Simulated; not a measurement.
Take FeS₂ (space group Pa-3, No. 205; a = 5.404 Å; non-magnetic) as the base.

Level of theory: Kohn–Sham DFT with the r2SCAN functional, run with PAW and 500 eV plane waves, spin-orbit coupling left out, earlier PAW set.

One change was made to it. Results:

The density increases by 0.59 g/cm³, from 5.05 g/cm³ to 5.64 g/cm³; the shortest interatomic distance decreases by 0.051 Å, from 2.152 Å to 2.101 Å.

Task: Name the change that was made.
A) pressure 9 GPa
B) pressure 4.5 GPa
C) pressure 22.5 GPa

Result: C, pressure 22.5 GPa. For comparison, the density in the other runs: pressure 4.5 GPa gives 5.19 g/cm³; pressure 9 GPa gives 5.31 g/cm³.

Load acts through the strain it causes; cell and atoms are relaxed under it. Stability against distortions was not tested. Competing high-pressure phases were not computed. Starting moments died away, wholly or in part, for the base; another magnetic solution may exist. All final runs are without spin polarisation.
